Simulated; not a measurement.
Consider a 16-atom cell of (Hf,W)N started in the rock salt structure, site fractions Hf 0.500, W 0.500, short-range order -0.17 in the first shell of the mixed sites (0 is random, a negative value favours unlike neighbours), space group Imma at the end, an ordered arrangement that its symmetry holds. Its start:

```xyz
16
Lattice="-0.0001 4.4632 4.4648 4.4646 0.0000 4.4646 4.4648 4.4632 -0.0001" Properties=species:S:1:pos:R:3 pbc="T T T"
Hf     0.0000     0.0000     0.0000
Hf     2.2324     2.2316    -0.0001
W      2.2323     0.0000     2.2323
W      4.4647     2.2316     2.2323
Hf     0.0000     2.2316     2.2324
W      2.2323     4.4632     2.2323
W      2.2323     2.2316     4.4647
Hf     4.4647     4.4632     4.4647
N      2.2540     2.2316     2.2540
N      4.4647     4.4479     2.2323
N      4.4758     2.2316     4.4758
N      6.6970     4.4785     4.4646
N      2.2323     4.4479     4.4647
N      4.4535     6.6948     4.4535
N      4.4646     4.4785     6.6970
N      6.6753     6.6948     6.6753
```

The mixing enthalpy is taken against the end members in the rock salt type (which need not be the stable form of WN), relaxed in the same cell and mesh, with WN held in the symmetric form, which may not be a minimum.

Method: PBE (plane waves to 420 eV, PAW). Scalar-relativistic, without spin–orbit coupling; with elements this heavy it can move edges by tenths of an eV. Its k-point mesh 5×5×5, Fermi–Dirac width 0.05 eV.

```csv
end member,weight,volume per atom (Å³)
HfN,0.500,11.76
WN,0.500,10.31
```

Problem. Predict the alloy's volume, bond lengths and mixing enthalpy.

Solution. 
- volume per atom: 10.97 Å³
- Hf–N bonds: 2.225 Å on average, from 2.213 to 2.244 (24)
- N–W bonds: 2.220 Å on average, from 2.201 to 2.232 (24)
- mixing enthalpy per site of the mixed sublattice: -119 meV
- departure of the mean lattice parameter from Vegard's line: just under 0.15 %, towards a smaller cell
